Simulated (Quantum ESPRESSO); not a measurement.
How a calculation on HfBrN (Pmmn, 6 atoms in the cell) responds to its settings

```cif
data_Br2Hf2N2
_chemical_formula_sum 'Br2 N2 Hf2'
_space_group_name_H-M_alt 'Pmmn :1'
_space_group_IT_number 59
_space_group_name_Hall 'P 2 2ab -1ab'
_cell_length_a 3.56090
_cell_length_b 4.11650
_cell_length_c 8.64400
_cell_angle_alpha 90.000
_cell_angle_beta 90.000
_cell_angle_gamma 90.000
loop_
_space_group_symop_operation_xyz
  'x, y, z'
  '-x, -y, z'
  'x+1/2, -y+1/2, -z'
  '-x+1/2, y+1/2, -z'
  '-x+1/2, -y+1/2, -z'
  'x+1/2, y+1/2, -z'
  '-x, y, z'
  'x, -y, z'
loop_
_atom_site_label
_atom_site_type_symbol
_atom_site_symmetry_multiplicity
_atom_site_Wyckoff_symbol
_atom_site_fract_x
_atom_site_fract_y
_atom_site_fract_z
_atom_site_occupancy
Br1 Br 2 a 0.00000 0.00000 0.66070 1
N1 N 2 a 0.00000 0.00000 0.04100 1
Hf1 Hf 2 b 0.00000 0.50000 0.10000 1
```

Base run A: PBEsol, GBRV 1.5 ultrasoft (PBESOL) pseudopotentials in Quantum ESPRESSO, self-consistent single point.

Its settings: ecutwfc = 40 Ry; ecutrho = 320 Ry; occupations = smearing; smearing = fd; degauss = 0.0073499 Ry; potentials = {Br: br_pbesol_v1.4.uspp.F.UPF, N: n_pbesol_v1.2.uspp.F.UPF, Hf: hf_pbesol_v1.uspp.F.UPF}; K_POINTS = automatic 6 6 3 0 0 0; conv_thr = 1e-10 Ry; mixing_beta = 0.4.

The starting cell comes from a database of published, mostly measured structures (it also holds non-ambient and calculated ones), without a prior relaxation at this level. Spin-orbit coupling is off.

Total energies depend on the potentials, the functional and any Hubbard or dispersion term, so they are compared only between runs that share all of them.

Run A gave: pressure (GPa) -2.46; largest force (eV/Å) 0.532; gap on the mesh (eV) 2.041.

Runs:
- B: pseudopotentials: {Br: br_pbesol_v1.4.uspp.F.UPF, N: n_pbesol_v1.2.uspp.F.UPF, Hf: hf_pbesol_v1.uspp.F.UPF} → {Br: br_lda_v1.4.uspp.F.UPF, N: n_lda_v1.2.uspp.F.UPF, Hf: hf_lda_v1.uspp.F.UPF} [LDA (PZ)]
- C: pseudopotentials: {Br: br_pbesol_v1.4.uspp.F.UPF, N: n_pbesol_v1.2.uspp.F.UPF, Hf: hf_pbesol_v1.uspp.F.UPF} → {Br: br_pbe_v1.4.uspp.F.UPF, N: n_pbe_v1.2.uspp.F.UPF, Hf: hf_pbe_v1.uspp.F.UPF}; input_dft: default → blyp [BLYP]
- D: pseudopotentials: {Br: br_pbesol_v1.4.uspp.F.UPF, N: n_pbesol_v1.2.uspp.F.UPF, Hf: hf_pbesol_v1.uspp.F.UPF} → {Br: br_pbe_v1.4.uspp.F.UPF, N: n_pbe_v1.2.uspp.F.UPF, Hf: hf_pbe_v1.uspp.F.UPF}; input_dft: default → wc [Wu-Cohen GGA]
- E: pseudopotentials: {Br: br_pbesol_v1.4.uspp.F.UPF, N: n_pbesol_v1.2.uspp.F.UPF, Hf: hf_pbesol_v1.uspp.F.UPF} → {Br: br_pbe_v1.4.uspp.F.UPF, N: n_pbe_v1.2.uspp.F.UPF, Hf: hf_pbe_v1.uspp.F.UPF}; input_dft: default → vdw-df2 [vdW-DF2]
- F: pseudopotentials: {Br: br_pbesol_v1.4.uspp.F.UPF, N: n_pbesol_v1.2.uspp.F.UPF, Hf: hf_pbesol_v1.uspp.F.UPF} → {Br: br_pbe_v1.4.uspp.F.UPF, N: n_pbe_v1.2.uspp.F.UPF, Hf: hf_pbe_v1.uspp.F.UPF}; input_dft: default → vdw-df-cx [vdW-DF-cx]
- G: pseudopotentials: {Br: br_pbesol_v1.4.uspp.F.UPF, N: n_pbesol_v1.2.uspp.F.UPF, Hf: hf_pbesol_v1.uspp.F.UPF} → {Br: br_pbe_v1.4.uspp.F.UPF, N: n_pbe_v1.2.uspp.F.UPF, Hf: hf_pbe_v1.uspp.F.UPF}; input_dft: default → rvv10 [rVV10]

**Question.** What does run B change against A?

**Answer.** The pressure goes from -2.46 to -5.35 GPa, the largest force goes from 0.532 to 0.651 eV/Å and the gap on the mesh goes from 2.041 to 1.992 eV.

**Question.** What does run C change against A?

**Answer.** The pressure goes from -2.46 to 5.04 GPa, the largest force goes from 0.532 to 0.327 eV/Å and the gap on the mesh goes from 2.041 to 2.163 eV.

```csv
run,pressure (GPa),largest force (eV/Å),gap on the mesh (eV)
A,-2.46,0.532,2.041
B,-5.35,0.651,1.992
C,5.04,0.327,2.163
D,-1.94,0.498,2.036
E,6.19,0.555,2.222
F,-2.24,0.458,2.056
G,2.41,0.338,2.158
```

Left out of this page: 3 runs of the series held back from this collection.
